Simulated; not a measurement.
The parent structure is AlP in the zinc blende structure (space group F-43m, No. 216; a = 5.5078 Å). Axes: x, y, z lie along the cube axes.

Perturbation: the cell is compressed by 1.97 % along z with no lateral relaxation; the atoms relax in the strained cell.

Levels (PAW): PBE (420 eV, without spin-orbit coupling); r2SCAN (500 eV, scalar-relativistic without spin-orbit coupling); HSE06 (420 eV, scalar-relativistic without spin-orbit coupling); PBE+SOC (420 eV, with spin-orbit coupling).

One geometry, relaxed with PBE, under each level:

The valence-band top lists the three highest levels at Γ (Kramers pairs under SOC), from the VBM.

| level | band gap | lowest conduction level above the VBM at special points | valence-band top at Γ | electron mass | hole mass | pressure |
|---|---|---|---|---|---|---|
| PBE | 1.47 eV | M 1.47 eV; X 1.57 eV; S₀ 2.24 eV; S 2.24 eV | 0.00, -0.09, -0.09 eV | 0.76 mₑ along k, 0.26 mₑ across (at M) | 0.20 mₑ along z, 0.54 mₑ across (at Γ) | 1.70 GPa |
| r2SCAN | … | … | – | … | … | … |
| HSE06 | 2.14 eV | M 2.14 eV; X 2.25 eV; S₀ 2.98 eV; Γ 4.12 eV | – | – | – | – |
| PBE+SOC | 1.46 eV | M 1.46 eV; X 1.56 eV; S₀ 2.24 eV; S 2.24 eV | 0.00, -0.08, -0.12 eV | 0.76 mₑ along k, 0.26 mₑ across (at M) | 0.21 mₑ along z, 0.52 mₑ across (at Γ) | 1.70 GPa |

Give the withheld r2SCAN results.


- r2SCAN, band gap: 1.78 eV
- r2SCAN, lowest conduction level above the VBM at special points: M 1.78 eV; X 1.89 eV; S₀ 2.59 eV; S 2.59 eV
- r2SCAN, electron mass: 0.76 mₑ along k, 0.25 mₑ across (at M)
- r2SCAN, hole mass: 0.22 mₑ along z, 0.53 mₑ across (at Γ)
- r2SCAN, pressure: 0.35 GPa

Single points use the geometry relaxed with PBE. Their cutoffs differ, which shifts pressures a little. HSE06 was sampled on its mesh, a few special points and the semilocal edge points, so its gap is an upper bound. Differences between runs with and without spin-orbit coupling are approximate. Effective masses come from finite differences of ±0.01 Å⁻¹. Along k means along the line from Γ to the band edge. No phonon test of stability was made. Labels are those of the standard path for the cell's own space group.
